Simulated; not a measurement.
For C (model structure: a hexagonal bundle of (6,6) armchair carbon nanotubes with their axes along c, P6/m, No. 175, 24 atoms in the cell), LDA (plane waves, PAW) gives:

```
Property                  Result
------------------  ------------
lattice constant a      11.235 Å
c axis length            2.444 Å
cohesive energy     8.81 eV/atom
```

### Question
What does r²SCAN (PAW) give for the same quantities?

### Answer

- lattice constant a: 11.517 Å (increases by 2.5 %)
- lattice parameter c: 2.455 Å (grows by 0.5 %)
- cohesive energy: 7.48 eV/atom (drops by 1.33 eV/atom)

Changes are worked out from the printed values.

Unless a cell is named, each level is at its own relaxed cell (LDA 11.13, r²SCAN 11.75 Å³/atom).

The program's density-functional and Hartree–Fock values are scalar-relativistic unless marked +SOC, with PAW data made under PBE.

A model structure was made by putting elements into a prototype or built by hand; it is no filed structure, need not be a known phase, and can be a saddle point held by its symmetry.
